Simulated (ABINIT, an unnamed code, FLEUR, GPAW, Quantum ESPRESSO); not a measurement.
## Code comparison for LaAl3Cu (I4mm, 5 atoms in the cell)

Self-consistent single point.

```xyz
5
Lattice="-2.0892 2.0892 5.2078 2.0892 -2.0892 5.2078 2.0892 2.0892 -5.2078" Properties=species:S:1:pos:R:3 pbc="T T T"
La     0.0000     0.0000    10.3863
Al     0.0000     0.0000     4.1963
Al     2.0892     0.0000     2.5680
Al     0.0000     2.0892     2.5680
Cu     0.0000     0.0000     6.5703
```

All programs got the same cell, k-point mesh and kind of occupations (in the unnamed code's words: kpoints.mp_grid.grid = 8 8 8; scf.occupations.method = fermi_dirac; scf.occupations.width = 0.0073 Ry); potentials, basis and cutoffs are each program's usual ones.

```tsv
code	model	pressure (GPa)	largest force (eV/Å)	cutoff
Quantum ESPRESSO	LDA (PZ), GBRV 1.5 ultrasoft (LDA) pseudopotentials	2.44	0.150	50 Ry
unnamed code	LDA (PW92), PAW files made with PBE	2.63	0.182	default
ABINIT	LDA (PW92), PAW (JTH v2.0 LDA PAW)	2.57	0.180	30 Ha
GPAW	LDA (Perdew-Wang 92), GPAW PAW datasets LDA (gpaw-data 1.0.1)	2.87	0.163	850 eV
FLEUR	LDA (Perdew-Zunger), all-electron FLAPW (FLEUR), scalar-relativistic valence	–	0.195	Kmax 4 1/bohr
```

Size of the force on each atom (eV/Å): Sizes of forces hide their directions.

| code | La1 | Al2 | Al3 | Al4 | Cu5 |
|---|---|---|---|---|---|
| Quantum ESPRESSO | 0.021 | 0.150 | 0.054 | 0.054 | 0.064 |
| unnamed code | 0.021 | 0.182 | 0.073 | 0.073 | 0.056 |
| ABINIT | 0.023 | 0.180 | 0.076 | 0.076 | 0.051 |
| GPAW | 0.027 | 0.163 | 0.058 | 0.058 | 0.072 |
| FLEUR | 0.023 | 0.195 | 0.072 | 0.072 | 0.065 |

A dash marks a value that a program does not give, or that is left out as unsure.

The spread over the programs that give each value: pressure within 0.43 GPa; largest force within 0.045 eV/Å.

The starting cell comes from a database of computed structures (which also holds hypothetical and non-ambient phases and stackings), without a prior relaxation at this level. Its lattice was rescaled by a random factor within 2.5 % of one. On the unnamed code's run: Spin polarisation is off.

### Question
Why do the programs differ, and what cannot be compared?

### Answer
Differences of this kind can come from the potentials, where these differ, and from what each basis and cutoff leave unconverged. The valence holds different numbers of electrons (Quantum ESPRESSO 39, the unnamed code 39, ABINIT 39, GPAW 31, FLEUR 31). The zero of total energies and Fermi levels follows the potentials and each program's conventions, so they are not compared here. FLEUR treats all electrons, but the usual bases taken here (sphere radii, linearisation, local orbitals, empty states) were not tested for convergence, so the values are no reference for the others. The unnamed code's pressure is given at a fixed set of plane waves, as the other plane-wave codes print theirs. The unnamed code's smearing width was typed in Ry to four decimals, so it matches the others to a few per cent. The same LDA comes in different parametrisations, which differ slightly.

Left out of this page: Elk (not drawn, or without a comparable value).

Keys are those of the unnamed code.
